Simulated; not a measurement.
The parent structure is Ti in the hcp (Mg type) structure (space group P6_3/mmc, No. 194; a = 2.936 Å, c = 4.636 Å).

The other end (x = 1) is Cr in the hcp (Mg type) structure (space group P6_3/mmc, No. 194; non-magnetic; a model cell): 11.69 Å³/atom, gap zero; this end may not be an ambient phase.

All numbers come from r2SCAN, no spin-orbit coupling.

Before the change:

The volume per atom is 17.30 Å³. The magnetic state is not spin-polarised.

Now apply this change: Cr replaces 50.0 % of the Ti, ordered in a cell of 2 atoms (starting symmetry P-6m2) and fully relaxed.

Tabulated Pauling electronegativity and covalent radius: Ti 1.54, 1.60 Å; Cr 1.66, 1.39 Å.

Starting cell:

```xyz
2
Lattice="-1.3838 -2.3968 0.0000 -1.3838 2.3968 0.0000 0.0000 0.0000 -4.3705" Properties=species:S:1:pos:R:3 pbc="T T T"
Ti    -1.3838    -0.7989    -1.0926
Cr    -1.3838     0.7989    -3.2779
```

Question: Predict the new volume per atom.

Answer: The volume per atom shrinks by 1.419 Å³ (17.30 Å³ → 15.89 Å³).

Question: Predict the new magnetic state.

Answer: The magnetic state changes from not spin-polarised to ferrimagnetic: the moments on Cr (2.9 μB) and Ti (-0.6 μB) are antiparallel and unequal.

Question: Predict the new mixing energy, relative to hcp Ti and non-magnetic hcp Cr.

Answer: The mixing energy comes out as -0.05 eV/atom (to 0.01 eV only: unlike meshes or grids).

Other magnetic orders, which the real material may have, were not ruled out. Each cell is one ordered arrangement of few atoms, which overstates ordering effects compared with a random alloy. No phonon test of stability was made. Seeded moments were not kept for Ti → Cr. Spin-polarised in the final run: TiCr; the other runs are not. Real Cr is antiferromagnetic at low temperature and ambient pressure, an order that this cell doesn't hold. This is not the structure that Cr has at room temperature and ambient pressure.
